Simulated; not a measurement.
Adsorption energy and surface dipole of H2 on the (0001) surface of corundum (every outer O closed by H; a constructed slab, bottom: 3 O), one in a cell of 20 Å², started at the site 'top H', worked from the runs' numbers; total energies count from the potentials' own zero.

Host crystal: corundum, with a band gap (PBE, scalar-relativistic without spin-orbit coupling).

Level of theory: PBE with D3(BJ) dispersion (plane waves to 420 eV, PAW).

Model: 26-atom slab, 8.3 Å thick at the start with caps and adatoms under the adsorbate (thin: gaps and levels are the slab's own), 5x5x1 mesh, Fermi-Dirac 0.01 eV, dipole correction, 11 atoms held, the rest relaxed; no symmetry held; no spin, no spin-orbit, no U. At the end no host atom lies within bonding distance. In D3-corrected PBE it is, or lies within 0.03 eV of, the lowest of the starts that converged.

```
quantity                                                            value
----------------------------------------------------------  -------------
slab with the adsorbate                                     -10187.627 eV
clean slab, same cell and mesh                              -10155.769 eV
reference, H2(g)                                               -31.747 eV
area of the cell                                                 20.03 Å²
change of the step from the bottom to the top vacuum level       0.088 eV
```

Task: What is the adsorption energy against this reference?

Result: E(slab + adsorbate) − E(slab) − E(reference) = -0.11 eV, so in this state the adsorbate is more stable than in the reference, at a coverage of 4.99 a nm².
